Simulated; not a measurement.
A 121-atom cell of Mg on the fourfold (tetrahedral) Ga site + 1 H in beta Ga2O3, charge 0, off equilibrium (a step of a relaxation). The numbers are results of PBE, PAW (plane waves to 420 eV), not measurements. 2×2×2 shifted k-points, no spin polarisation. The relaxation began from host sites, with small random moves. Other starts of this defect can end lower.

```
121
Lattice="12.455 0.000 0.002 0.000 9.250 0.000 -2.785 0.000 11.420" Properties=species:S:1:pos:R:3 pbc="T T T"
Mg     0.097    -0.019     4.752
Ga     1.548     1.563     1.755
Ga     3.290     0.022     3.907
Ga     4.828     1.542     1.175
Ga     6.248     1.535     4.534
Ga     7.758    -0.003     1.800
Ga     9.554     1.549     3.912
Ga    11.004    -0.012     1.131
O     -0.989     1.517     4.189
O      1.881     0.016     0.611
O      1.246     0.001     3.144
O      3.436     1.524     2.483
O      2.946     1.521     5.075
O      5.814    -0.001     1.478
O      5.249    -0.003     4.236
O      8.108     1.541     0.628
O      7.620     1.533     3.224
O      9.677    -0.007     2.472
O      9.185     0.007     5.087
O     12.046     1.522     1.433
Ga    -1.397    -0.002    10.238
Ga     0.138     1.559     7.538
Ga     1.909    -0.002     9.636
Ga     3.417     1.528     6.894
Ga     4.850     1.545    10.250
Ga     6.378     0.002     7.503
Ga     8.130     1.541     9.610
Ga     9.691     0.004     6.856
O     -2.385     1.546     9.961
O      0.556     0.018     6.511
O     -0.013    -0.018     8.982
O      2.080     1.556     8.228
O      1.555     1.544    10.806
O      4.427    -0.008     7.173
O      3.847     0.002     9.967
O      6.716     1.544     6.332
O      6.202     1.542     8.928
O      8.299     0.002     8.183
O      7.750     0.001    10.762
O     10.656     1.561     7.206
Ga    -0.017     3.070     4.529
Ga     1.533     4.616     1.805
Ga     3.304     3.091     3.926
Ga     4.826     4.623     1.173
Ga     6.246     4.626     4.537
Ga     7.768     3.084     1.798
Ga     9.528     4.623     3.929
Ga    11.042     3.086     1.164
O     -0.979     4.623     4.235
O      1.897     3.098     0.602
O      1.376     3.073     3.216
O      3.456     4.631     2.490
O      2.949     4.620     5.093
O      5.817     3.079     1.479
O      5.242     3.076     4.239
O      8.110     4.628     0.625
O      7.604     4.621     3.221
O      9.682     3.088     2.478
O      9.164     3.096     5.096
O     12.046     4.626     1.455
Ga    -1.380     3.085    10.231
Ga     0.148     4.649     7.478
Ga     1.909     3.080     9.633
Ga     3.419     4.622     6.889
Ga     4.851     4.630    10.248
Ga     6.364     3.077     7.494
Ga     8.127     4.630     9.617
Ga     9.654     3.087     6.886
O     -2.383     4.623     9.953
O      0.489     3.090     6.320
O     -0.007     3.092     8.925
O      2.062     4.627     8.205
O      1.556     4.623    10.807
O      4.420     3.076     7.163
O      3.850     3.087     9.965
O      6.713     4.623     6.333
O      6.208     4.627     8.933
O      8.280     3.086     8.199
O      7.785     3.079    10.792
O     10.653     4.628     7.181
Ga     0.021     6.181     4.510
Ga     1.557     7.718     1.736
Ga     3.302     6.161     3.922
Ga     4.824     7.709     1.183
Ga     6.255     7.708     4.542
Ga     7.760     6.170     1.798
Ga     9.573     7.707     3.903
Ga    11.034     6.156     1.167
O     -0.984     7.739     4.183
O      1.865     6.160     0.627
O      1.376     6.160     3.222
O      3.432     7.726     2.494
O      2.929     7.701     5.077
O      5.817     6.168     1.480
O      5.245     6.167     4.234
O      8.103     7.708     0.626
O      7.620     7.709     3.227
O      9.684     6.161     2.481
O      9.168     6.162     5.088
O     12.042     7.733     1.445
Ga    -1.387     6.162    10.246
Ga     0.162     7.716     7.556
Ga     1.906     6.162     9.635
Ga     3.416     7.707     6.871
Ga     4.848     7.711    10.248
Ga     6.361     6.164     7.503
Ga     8.128     7.710     9.602
Ga     9.660     6.173     6.877
O     -2.389     7.703     9.970
O      0.485     6.185     6.331
O     -0.007     6.155     8.957
O      2.076     7.701     8.215
O      1.558     7.706    10.813
O      4.421     6.168     7.169
O      3.849     6.166     9.960
O      6.715     7.706     6.333
O      6.205     7.703     8.930
O      8.289     6.166     8.192
O      7.791     6.172    10.788
O     10.666     7.702     7.197
H      0.020     0.052     2.913
```

Q: Which atoms (counted from 1) feel the largest forces, and how much energy is released by the end of this relaxation?

A: 
| atom | Fx | Fy | Fz | size (eV/Å) |
|---|---|---|---|---|
| O11 | -3.57 | 0.14 | -1.02 | 3.71 |
| H121 | 3.66 | 0.00 | 0.07 | 3.66 |
| Ga3 | 1.34 | -0.39 | 0.34 | 1.44 |
| Mg1 | -0.78 | 0.16 | 0.49 | 0.93 |
| Ga81 | -0.75 | 0.35 | 0.26 | 0.87 |
| O89 | 0.33 | -0.60 | 0.18 | 0.71 |
From this step to the end, relaxation lowers the energy by 1.25 eV.
